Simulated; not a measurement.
Reference: AlAs (F-43m), r2SCAN, rigid bands (plane waves, PAW, scalar-relativistic); geometry: cell and atoms relaxed with PBEsol.

```yaml
crystal:
  lattice:
    - [0.00000, 2.83740, 2.83740]
    - [2.83740, 0.00000, 2.83740]
    - [2.83740, 2.83740, 0.00000]
  atoms:
    - { symbol: Al, position: [0.00000, 0.00000, 0.00000] }
    - { symbol: As, position: [0.75000, 0.75000, 0.75000] }
```

- band gap: 1.81 eV
- electron conductivity mass: 0.33 mₑ
- Seebeck coefficient, n-type 1e19 cm⁻³: -264 μV/K

Question: Replace As by P on the same sites and relax. What happens?

Answer: AlP (F-43m): volume per atom 22.8 to 20.5 Å³; band gap rises (1.81 eV to 1.92 eV); electron conductivity mass stays about the same (0.33 mₑ to 0.34 mₑ); Seebeck coefficient, n-type 1e19 cm⁻³ stays about the same (-264 μV/K to -263 μV/K).

Moves up to 5 % count as about the same. Masses are for dilute carriers at 300 K, harmonic means over directions unless an axis is named. Seebeck coefficients are for the stated density at 300 K, with one relaxation time for all states and whether or not that doping can be reached. Spin-orbit coupling is left out.
